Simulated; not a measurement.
Consider MoTe2 in the 2H-MoS2 type structure (space group P6_3/mmc, No. 194; a = 3.4340 Å, c = 13.3303 Å; layered, stacked along the Cartesian z axis). Axes: x lies along a and z along c of the hexagonal cell.

Computed with PBEsol-D3(BJ) (PAW; 420 eV plane waves; without spin-orbit coupling).

Before the change:

| Property | Value |
|---|---|
| Band gap | 0.33 eV |

The change: strain tensor (xx, yy, zz, yz, xz, xy) = (+1.96, −0.38, +0.05, −0.73, +1.17, −0.75) %, atoms relaxed at fixed cell.

**Question.** What does the calculation give for the band gap after the change?

**Answer.** The band gap drops by roughly 0.02 eV to 0.31 eV. The band edges after the change were read at points of an 11 × 11 × 3 k-mesh, those before it on a finer band path, so the strained gap may be somewhat smaller and the size of the drop is uncertain.

**Question.** How does this affect the energy relative to the base?

**Answer.** The energy goes up by 7.1 meV/atom.

Spin-orbit coupling, missing from the scalar runs, can matter with Te. Whether these cells are dynamically stable was not tested. The program warned that a D3 coordination switch lies within reach, so dispersion energies are less smooth here.
